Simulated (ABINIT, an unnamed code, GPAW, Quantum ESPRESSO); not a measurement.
## One structure in several programs: LuB2Ru3 (P6/mmm, 6 atoms in the cell)

Self-consistent single point, at a second geometry (lattice scaled by 0.98). First geometry:

```xyz
6
Lattice="5.4388 0.0000 0.0000 -2.7194 4.7101 0.0000 0.0000 0.0000 3.0106" Properties=species:S:1:pos:R:3 pbc="T T T"
Lu     0.0000     0.0000     0.0000
B      2.7194     1.5700     0.0000
B      0.0000     3.1401     0.0000
Ru     2.7194     0.0000     1.5053
Ru     1.3597     2.3551     1.5053
Ru    -1.3597     2.3551     1.5053
```

Shared settings, as the unnamed code writes them: kpoints.mp_grid.grid = 6 6 9; scf.occupations.method = gaussian; scf.occupations.width = 0.272 eV. Potentials and cutoffs stand in the table.

| code | model | ΔF from the first geometry (meV/atom) | pressure (GPa) | cutoff |
|---|---|---|---|---|
| GPAW | LDA (Perdew-Wang 92), GPAW PAW datasets LDA (gpaw-data 1.0.1) | -7.0 | – | 950 eV |
| ABINIT | LDA (PW92), PAW (JTH v2.0 LDA PAW) | -3.2 | 7.35 | 653 eV |
| unnamed code | LDA (PW92), PAW files made with PBE | -5.9 | 6.63 | default |
| Quantum ESPRESSO | LDA (PZ), PSlibrary PAW (LDA) pseudopotentials | -8.4 | 5.35 | 60 Ry |

For Quantum ESPRESSO (by 0.7 GPa) the energy change implies a higher mean pressure, against the two pressures, than for the other programs: a sign of finite-basis (Pulay) stress.

A dash marks a value that a program does not give, or that is left out as unsure.

On the unnamed code's run: spin-orbit coupling is off. Spin polarisation is off.

The spread over the programs that give each value: ΔF from the first geometry within 5.2 meV/atom; pressure within 2.00 GPa.

The unnamed code's pressure is given at a fixed set of plane waves, as the other plane-wave codes print theirs; with its correction for the finite basis it is 6.85 GPa (the shift shows how far the cutoff is from converged). The pressure of GPAW is left out: its cutoff lies under the one at which its stress was checked. The same LDA comes in different parametrisations, which differ slightly. Quantum ESPRESSO's Lu potential keeps the filled 4f shell in the frozen core (65 electrons in the cell), while GPAW's treats it as valence (79), so the programs' differences also hold a difference between potentials. In the pressure, Quantum ESPRESSO (by 1.28) lies more than 1 GPa from the median of the plane-wave programs.

The starting cell comes from a database of computed structures (which also holds hypothetical and non-ambient phases and stackings), without a prior relaxation at this level. For this run, on top of that: lattice scaled by 0.98.

Left out of this page: Elk and FLEUR (not drawn, or without a comparable value).

Keys are those of the unnamed code.
